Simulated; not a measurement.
# Element substitutions in RuSi

The reference is RuSi (space group P2_13, No. 198).

```yaml
crystal:
  lattice:
    - [4.73607, 0.00000, 0.00000]
    - [0.00000, 4.73607, 0.00000]
    - [0.00000, 0.00000, 4.73607]
  atoms:
    - { symbol: Ru, position: [0.12921, 0.12921, 0.12921] }
    - { symbol: Ru, position: [0.62921, 0.37079, 0.87079] }
    - { symbol: Ru, position: [0.87079, 0.62921, 0.37079] }
    - { symbol: Ru, position: [0.37079, 0.87079, 0.62921] }
    - { symbol: Si, position: [0.83758, 0.83758, 0.83758] }
    - { symbol: Si, position: [0.33758, 0.66242, 0.16242] }
    - { symbol: Si, position: [0.16242, 0.33758, 0.66242] }
    - { symbol: Si, position: [0.66242, 0.16242, 0.33758] }
```

Each row replaces one element on all its sites; cell and atoms are relaxed.

Computed with PBE, no SOC, earlier PAW set.

Candidates:
(a) Si → Re
(b) Si → S
(c) Si → Os

Base values:

| Item | Value |
|---|---|
| Volume per atom | 13.28 Å³ |

### Question
Order them by volume per atom, lowest first.

### Answer
(b) Si → S (14.09 Å³), (c) Si → Os (14.58 Å³), (a) Si → Re (14.84 Å³)

Whether these cells are dynamically stable was not tested. As relaxed here, ReRu, RuS and OsRu are hypothetical phases, not in the database extracts checked. All final runs are without spin polarisation.
